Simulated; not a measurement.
## SnTe: biaxial strain +2.00 %, plane normal [001], relaxed out of plane

Start from SnTe in the rock salt structure (space group Fm-3m, No. 225; a = 6.4093 Å). Axes: x, y, z lie along the cube axes.

Modification: biaxial strain +2.00 %, plane normal [001], relaxed out of plane (Cartesian); in-plane vectors clamped, the third vector and the atoms free.

Calculations: PBE (PAW; 420 eV plane waves; no spin-orbit coupling). Settings: 13×13×13 k-points, 0.05 eV Fermi–Dirac smearing.

The volume per atom increases by 1.29 Å³, from 32.91 Å³ to 34.20 Å³ and the space group changes from Fm-3m (No. 225) to I4/mmm (No. 139). The shortest interatomic distance shrinks by 0.004 Å (3.205 Å → 3.201 Å) and the energy rises by 9.0 meV/atom. The pressure (mean of the normal stresses, compression positive) goes from zero to -1.38 GPa and the band gap goes up by 0.08 eV, from 0.05 eV to 0.13 eV. The gap character is direct at N and the out-of-plane strain amounts to -0.11 %. The ratio −ε⊥/ε∥ is 0.06 and the mean in-plane stress (compression positive) comes out as -2.1 GPa.

Spin-orbit coupling, missing from the scalar runs, can matter with Te. Whether these cells are dynamically stable was not tested. A zero or small gap of SnTe can be the functional's error rather than a property of the material. Labels are those of the standard path for the cell's own space group.
